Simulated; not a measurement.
**AlCr$_{3}$B$_{4}$ (space group Pmmm, No. 47; non-magnetic)**

```
CELL_PARAMETERS angstrom
      2.90261     0.00000     0.00000
      0.00000     2.91779     0.00000
      0.00000     0.00000     8.03862
ATOMIC_POSITIONS crystal
  Al 0.50000 0.50000 0.50000
  Cr 0.00000 0.00000 0.70286
  Cr 0.00000 0.00000 0.29714
  Cr 0.00000 0.50000 0.00000
  B  0.50000 0.00000 0.10770
  B  0.50000 0.00000 0.89230
  B  0.50000 0.50000 0.22317
  B  0.50000 0.50000 0.77683
```

All numbers come from PBEsol, no SOC. Γ-centred 14×14×5 mesh, Fermi–Dirac width 0.05 eV.

The volume per atom comes out as 8.51 Å³. The density is 5.52 g/cm³ and the band gap is zero. The total energy comes out as -1398.342 eV/atom (σ→0; compares only within this code and set-up).

No phonon test of stability was made. Seeded moments were not kept for the base. All final runs are without spin polarisation. An odd electron count without spin: AlCr3B4.
